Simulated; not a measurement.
Results of PBEsol+SOC (plane waves, PAW) for tetragonal perovskite PbTiO3.

Numerical settings: plane-wave cutoff 520 eV, 10×10×8 k mesh (along the axes of the cell as run), Fermi–Dirac smearing 0.01 eV, PAW data made under PBE.

Computed at the level's own relaxed cell.

### Question
What does this level give for the volume per atom, smallest direct gap on the k points sampled and c axis length?

### Answer

- volume per atom = 12.82 Å³/atom
- smallest direct gap on the k points sampled = 2.47 eV
- c axis length = 4.326 Å

Measured, for comparison: lattice parameter c 4.155 Å (0 K, extrapolated to 0 K; as tabulated in Zhang et al. (2017), arXiv:1702.04817). Computed (rounded) less measured: lattice parameter c +4.1 %.

The computed numbers hold no vibrational or temperature effects.
